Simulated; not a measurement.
The structure below, a hypothetical stacking of arsenic layers and not grey arsenic (R-3m), was relaxed with DFT with PBE-D3(BJ), PAW potentials and a 420 eV plane-wave cutoff, no spin-orbit coupling.

Space group P6₃/mmc (No. 194); a = 3.569 Å, b = 3.569 Å, c = 10.419 Å, α = 90.00°, β = 90.00°, γ = 120.00°

| atom | site | symmetry | x | y | z |
|---|---|---|---|---|---|
| As | 4f | 3m. | 0.6667 | 0.3333 | 0.0671 |

### Question
Write out a cell with all atoms.

### Answer
```cif
data_As4
_chemical_formula_sum 'As4'
_space_group_name_H-M_alt 'P 1'
_space_group_IT_number 1
_cell_length_a 3.56855
_cell_length_b 3.56855
_cell_length_c 10.41923
_cell_angle_alpha 90.000
_cell_angle_beta 90.000
_cell_angle_gamma 120.000
loop_
_space_group_symop_operation_xyz
  'x, y, z'
loop_
_atom_site_label
_atom_site_type_symbol
_atom_site_fract_x
_atom_site_fract_y
_atom_site_fract_z
_atom_site_occupancy
As1 As 0.66667 0.33333 0.43288 1
As2 As 0.33333 0.66667 0.56712 1
As3 As 0.33333 0.66667 0.93288 1
As4 As 0.66667 0.33333 0.06712 1
```
This is the conventional cell.

No symmetry-breaking start was tried, so stability is untested.
